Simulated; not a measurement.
Consider CdGeAs₂ in the chalcopyrite structure (space group I-42d, No. 122; a = 6.048 Å, c = 11.488 Å). Axes: x, y, z lie along a, b, c of the conventional cell.

All numbers come from PBE, no spin-orbit coupling.

Perturbation: uniaxial strain ε_xx = +1.50 %, all other strain components held at zero, atoms relaxed at fixed cell.

Task: Predict the stress tensor and what it implies for the stiffness.

Result: Stress of the strained cell less that of the base (GPa, compression positive):
```
  -1.16    0.00    0.00
   0.00   -0.56    0.00
   0.00    0.00   -0.58
```

Then −Δσ_ii/ε with ε = 0.0150 gives secant stiffness values (nonlinear terms included at this strain): C11 ≈ 77 GPa, C12 ≈ 37 GPa and C13 ≈ 39 GPa.

Stability against distortions was not tested.
